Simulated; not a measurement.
**Cl on the 1x1 (10-10) surface of wurtzite ZnO (cut with top plane O + Zn), one in a 2x1 cell, started at the site 'top Zn #2'**

Host crystal: wurtzite ZnO, with a band gap (PBE, scalar-relativistic without spin-orbit coupling).

These are HSE06, at the PBE geometry and the start's symmetry (plane waves to 420 eV, PAW) values and carry that method's errors.

Set-up: 33 atoms, 9.4 Å thick at the start under the adsorbate (thin: gaps and levels are the slab's own); mesh 3x3x1; 0.01 eV smearing; dipole correction on; single point; on the structure that PBE left under its start's symmetry; spin-polarised, ending with about 1.0 μB a cell; orders that need a larger cell were not tried, no spin-orbit, no U, no dispersion correction. The program's check for a lower electronic state was not made. It is one chosen start, not shown to be the lowest state of the adsorbate.

```yaml
adsorption energy against ½ Cl2(g) at the same level: 0.25 eV
change_of_the_step_from_the_bottom_to_the_top_vacuum_level_against_the_clean_slab: 0.72 eV
height of the binding atom over the mean of the host atoms within 0.3 Å of the top one: 1.891 Å
magnetic_moment_of_the_cell: 1.00 μB
nearest_host_atoms_of_the_binding_atom: Zn at 2.38 Å, Zn at 2.38 Å, O at 2.94 Å
```

A negative adsorption energy means that the adsorbate is more stable on the surface than in its reference.
